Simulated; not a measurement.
Starting structure for a constructed model of the (0001) surface of hcp Ru, a layer of Mn in place of the third plane (bottom of the slab: a bare face, its two planes held).

```xyz
6
Lattice="2.7214 0.0000 0.0000 -1.3607 2.3568 0.0000 0.0000 0.0000 27.0000" Properties=species:S:1:pos:R:3 pbc="T T T"
Ru     1.3607     0.7856     8.1757
Ru     0.0000     1.5712    10.3222
Ru     1.3607     0.7856    12.4687
Mn     0.0000     1.5712    14.5733
Ru     1.3607     0.7856    16.6778
Ru     0.0000     1.5712    18.8243
```

The numbers are results of PBE (plane waves to 420 eV, PAW), not measurements.

Set-up: 6 atoms, 10.6 Å thick at the start with caps and adatoms (thin: gaps and levels are the slab's own); mesh 16x16x1; 0.1 eV smearing; dipole correction on; 2 atoms held, the rest relaxed; start symmetry kept, larger cells not searched; spin-polarised, no spin-orbit, no U. Mn started with a moment of 4 μB but lost it, so the results are for a non-magnetic state; antiferromagnetic order within the Mn layer doesn't fit in this cell and was not tried. Held atoms (counted from 1): 1, 2.

Problem. Which atoms move most when this structure relaxes, how far, and what energy is gained?

Solution. the energy falls by 0.11 eV. In PBE it lies 0.24 eV a 1x1 cell over the lowest computed structure of the same composition (a layer of Mn in place of the second plane). Moves over a fifth of the largest (Å, atoms counted from 1):

```json
[
 {"atom": "Ru6", "Δx": "0.00", "Δy": "0.00", "Δz": "-0.25"},
 {"atom": "Ru5", "Δx": "0.00", "Δy": "0.00", "Δz": "-0.18"},
 {"atom": "Mn4", "Δx": "0.00", "Δy": "0.00", "Δz": "-0.08"}
]
```

Path of the relaxation:

| step | E − E_final (eV) | largest force component (eV/Å) |
|---|---|---|
| 1 | 0.107 | 0.779 |
| 2 | 0.016 | 0.386 |
| 3 | 0.000 | 0.058 |
| 4 | 0.000 | 0.012 |
